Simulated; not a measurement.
# PtSe2 under a change: Se → Pb

Take PtSe2 in the CdI2 type structure (space group P-3m1, No. 164; a = 3.731 Å, c = 5.256 Å; layered, stacked along the Cartesian z axis) as the base.

It is then changed as follows: Pb takes the place of Se on all its sites, then cell and atoms are relaxed.

Computed with an electronic-structure code, r2SCAN+rVV10, PAW, cutoff 500 eV, without spin-orbit coupling. k-mesh 14×14×8 (Γ-centred); smearing 0.05 eV (Fermi–Dirac), for the changed cell.

```tsv
quantity	base	changed	shift
volume per atom	21.12 Å³	25.84 Å³	+4.72 Å³
density	9.25 g/cm³	13.06 g/cm³	+3.804 g/cm³
lattice parameter a	3.731 Å	3.861 Å	+0.130 Å
c/a ratio	1.409	1.555	+0.146
space group	P-3m1 (No. 164)	P-3m1 (No. 164)	–
shortest interatomic distance	2.515 Å	2.778 Å	+0.263 Å
band gap	zero	zero	–
```

With Pt present, leaving out spin-orbit coupling can change the band edges. No phonon test of stability was made. As relaxed here, PtPb2 is a hypothetical phase, not in the database extracts checked. The final runs are not spin-polarised. The zero gap of PtSe2 comes from overlapping bands, in line with bulk PtSe2 being a semimetal.
